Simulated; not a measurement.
**NiSi, response to strain**

Take NiSi (space group P2_13, No. 198; a = 4.4681 Å; non-magnetic; a cell from a computed database, its experimental status unchecked) as the base. Axes: x, y, z lie along the cube axes.

Strains are applied to the cell and any free atomic positions relax; under stress the whole cell relaxes.

Level of theory: PBEsol (plane waves to 420 eV, PAW, without spin-orbit coupling).

Notes on the quantities. energy relative to the base: free energy F.

```tsv
variant	energy relative to the base	volume per atom	space group
base	0 meV/atom	11.15 Å³	P2_13 (No. 198)
isotropic strain +4.66 %	+114 meV/atom	12.78 Å³	P2_13 (No. 198)
uniaxial strain ε_zz = −5.63 %	+31 meV/atom	10.52 Å³	P2_12_12_1 (No. 19)
uniaxial stress, 8 GPa tension along x	+25 meV/atom	11.37 Å³	P2_12_12_1 (No. 19)
```

Without a gap, meshes like the base's 11×11×11 leave anisotropic stresses uncertain by several tenths of a GPa, and small strain energies with them. Beyond what the load breaks, stability against distortions was not tested. Seeded moments were not kept for the base. The final runs are not spin-polarised.

The program is a first-principles code.
